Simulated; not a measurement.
**GaN: response to strain**

Base system: GaN in the zinc blende structure (space group F-43m, No. 216; a = 4.549 Å). Axes: x, y, z lie along the cube axes.

Strains are applied to the cell and any free atomic positions relax.

Calculations: DFT with PBE, PAW potentials and a 420 eV plane-wave cutoff, scalar-relativistic without spin-orbit coupling.

Candidates:
(a) uniaxial strain ε_zz = +1.50 %
(b) uniaxial strain ε_zz = −2.00 %
(c) uniaxial strain ε_zz = +0.50 %
(d) uniaxial strain ε_zz = −1.00 %

Notes on the quantities. energy relative to the base: free energy F.

Order them by energy relative to the base, highest first.

(b) uniaxial strain ε_zz = −2.00 % (+3.8 meV/atom), (a) uniaxial strain ε_zz = +1.50 % (+2.1 meV/atom), (d) uniaxial strain ε_zz = −1.00 % (+0.9 meV/atom), (c) uniaxial strain ε_zz = +0.50 % (+0.2 meV/atom)

No phonon test of stability was made. This is not the structure that GaN has at room temperature and ambient pressure.
